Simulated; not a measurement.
# YN: response to strain

Take YN in the rock salt structure (space group Fm-3m, No. 225) as the base.

```
CELL_PARAMETERS angstrom
      0.00000     2.42808     2.42808
      2.42808     0.00000     2.42808
      2.42808     2.42808     0.00000
ATOMIC_POSITIONS crystal
  Y  0.00000 0.00000 0.00000
  N  0.50000 0.50000 0.50000
```

Strains are applied to the cell and any free atomic positions relax.

Computed with PBEsol, no SOC.

| isotropic strain (%) | pressure (GPa) |
|---|---|
| -3 | 18.9 |
| -2.5 | 15.2 |
| -1.5 | 8.5 |
| 0 | 0.0 |
| 1 | -4.8 |
| 1.5 | -7.0 |
| 2 | ? |
| 2.5 | -10.8 |
| 3 | -12.6 |

Q: Fit P = P₀ − Bδ + Cδ² with δ = (1 + ε)³ − 1 to the rows shown and predict the withheld row.

A: Least squares on the printed values gives P₀ = 0.0 GPa, B = 176 GPa, C = 443 GPa (largest residual 0.2 GPa); this predicts -9.1 GPa, and the run gives -9.0 GPa, in agreement.

A case with no gap was solved on a k-mesh chosen for an insulator, which is coarse for it. No phonon test of stability was made. All final runs are without spin polarisation.
